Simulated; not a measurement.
Zr on the 1x1 (110) surface of bcc Mo, one in a 2x2 cell, energies for each (28.3 Å²). Energies are against an atom of hcp Zr, without zero-point or thermal terms; each row is named by its start.

Computed with PBE (plane waves to 420 eV, PAW).

Model: 17-atom slab, 6.5 Å thick at the start under the adsorbate (thin: gaps and levels are the slab's own), 6x6x1 mesh, Fermi-Dirac 0.1 eV, dipole correction, 8 atoms held, the rest relaxed; each run with such symmetry as its start has; spin-polarised, no spin-orbit, no U, no dispersion correction.

A negative adsorption energy means that the adsorbate is more stable on the surface than in its reference. Heights count from the host atoms within 0.3 Å of the top one.

```tsv
starting site	E_ads (eV)	height (Å)	nearest host atom (Å)	bonded to	Δ work function (eV)	lateral drift (Å)	moment (μB)
top Mo	0.86	2.12	Mo 2.31	7 Mo	-1.53	0.0	0.0
hollow Mo-Mo-Mo	0.26	2.03	Mo 2.63	4 Mo	-1.79	0.5	0.0
bridge Mo-Mo (span 2.7 Å)	0.48	2.06	Mo 2.54	6 Mo	-1.69	0.0	0.0
bridge Mo-Mo (span 3.2 Å)	0.26	2.03	Mo 2.62	4 Mo	-1.79	0.0	0.0
```
